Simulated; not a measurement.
By hand: energy of one form of BeS over another

Consider the energy of one form of BeS over another. The value is E(A) − E(B), in meV per atom.

A: BeS (wurtzite, P6₃mc), 4 atoms in the cell; this is a structure built by hand that this text hasn't matched to a measured one.
```yaml
crystal:
  lattice:
    - [3.43934, 0.00000, 0.00000]
    - [-1.71967, 2.97855, 0.00000]
    - [0.00000, 0.00000, 5.66718]
  atoms:
    - { symbol: Be, position: [0.33333, 0.66667, 0.99956] }
    - { symbol: S, position: [0.66667, 0.33333, 0.12544] }
    - { symbol: Be, position: [0.66667, 0.33333, 0.49956] }
    - { symbol: S, position: [0.33333, 0.66667, 0.62544] }
```

B: BeS (zinc blende, F-43m), 2 atoms in the cell. Conventional cell: a = 4.8761 Å, b = 4.8761 Å, c = 4.8761 Å, α = 90.00°, β = 90.00°, γ = 90.00°.

Method: PAW, neutral cells at 0 K with nuclei at rest, on structures from PBE. The program runs with its default PAW set. A dispersion term (D3(BJ), or D4 for r2SCAN) was computed beside these levels and is taken off wherever the name lacks it.

Total energies of the cells in eV, at zero smearing width. They compare only within one column; the weights balance every element.

| cell | atoms | weight | PBE |
|---|---|---|---|
| A: BeS (wurtzite) | 4 | +1 | -1993.90599 |
| B: BeS (zinc blende) | 2 | −2 | -996.96566 |

PBE: (-1993.90599) − 2 × (-996.96566) = 0.025 eV; dividing by 4 atoms gives 6 meV/atom.

What follows from the PBE value: Against the thermal energy at 300 K, k_BT = 25.9 meV, the difference of 6.3 meV per atom is 0.24 k_BT. To turn the order at 1000 K, where k_BT = 86.2 meV, the higher one would need 0.073 k_B per atom more entropy.
